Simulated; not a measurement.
Consider the following.

A slab with vacuum along the third vector:

```
CELL_PARAMETERS angstrom
      8.12946     0.00000     0.00000
     -4.06473     7.04032     0.00000
      0.00000     0.00000    27.00000
ATOMIC_POSITIONS crystal
  Ge 0.41118 0.20908 0.30536
  Ge 0.79790 0.58882 0.30536
  Ge 0.79092 0.20210 0.30536
  N  0.04048 0.68875 0.29427
  N  0.31125 0.35173 0.29427
  N  0.64827 0.95952 0.29427
  N  0.66667 0.33333 0.28615
  Ge 0.17544 0.77007 0.35220
  Ge 0.22993 0.40537 0.35220
  Ge 0.59463 0.82456 0.35220
  N  0.33333 0.66667 0.35487
  N  0.34164 0.03431 0.35591
  N  0.69267 0.65836 0.35591
  N  0.96569 0.30733 0.35591
  Ge 0.40366 0.17573 0.41459
  Ge 0.77208 0.59634 0.41459
  Ge 0.82427 0.22792 0.41459
  N  0.03488 0.70716 0.41243
  N  0.29284 0.32772 0.41243
  N  0.67228 0.96512 0.41243
  N  0.66667 0.33333 0.41071
  Ge 0.17457 0.76855 0.47026
  Ge 0.23145 0.40603 0.47026
  Ge 0.59397 0.82543 0.47026
  N  0.33333 0.66667 0.47157
  N  0.33376 0.03136 0.47178
  N  0.69760 0.66624 0.47178
  N  0.96864 0.30240 0.47178
  Ge 0.40603 0.17457 0.52974
  Ge 0.76855 0.59397 0.52974
  Ge 0.82543 0.23145 0.52974
  N  0.03136 0.69760 0.52822
  N  0.30240 0.33376 0.52822
  N  0.66624 0.96864 0.52822
  N  0.66667 0.33333 0.52843
  Ge 0.17573 0.77208 0.58541
  Ge 0.22792 0.40366 0.58541
  Ge 0.59634 0.82427 0.58541
  N  0.33333 0.66667 0.58929
  N  0.32772 0.03488 0.58757
  N  0.70716 0.67228 0.58757
  N  0.96512 0.29284 0.58757
  Ge 0.40537 0.17544 0.64780
  Ge 0.77007 0.59463 0.64780
  Ge 0.82456 0.22993 0.64780
  N  0.03431 0.69267 0.64409
  N  0.30733 0.34164 0.64409
  N  0.65836 0.96569 0.64409
  N  0.66667 0.33333 0.64513
  Ge 0.20908 0.79790 0.69464
  Ge 0.20210 0.41118 0.69464
  Ge 0.58882 0.79092 0.69464
  N  0.33333 0.66667 0.71385
  N  0.35173 0.04048 0.70573
  N  0.68875 0.64827 0.70573
  N  0.95952 0.31125 0.70573
```

Set-up: 56 atoms, Ge24N32, 10.9 Å thick at the start; mesh 4x4x1; 0.025 eV smearing; dipole correction on; single point; on the structure that PBE left under its start's symmetry; no spin, no spin-orbit, no U.

Q: Predict the ionisation potential (bulk valence edge below the top vacuum level) from r2SCAN, at the PBE geometry run with an electronic-structure code.

A: 6.33 eV

Q: Estimate the gap of the slab on its k-mesh that r2SCAN, at the PBE geometry returns for this input.

A: 1.34 eV

Q: What highest filled level below the top vacuum level does r2SCAN, at the PBE geometry give?

A: 6.29 eV

Q: Give the surface energy (mean of both faces) at the level r2SCAN, at the PBE geometry.

A: 2.23 J/m²
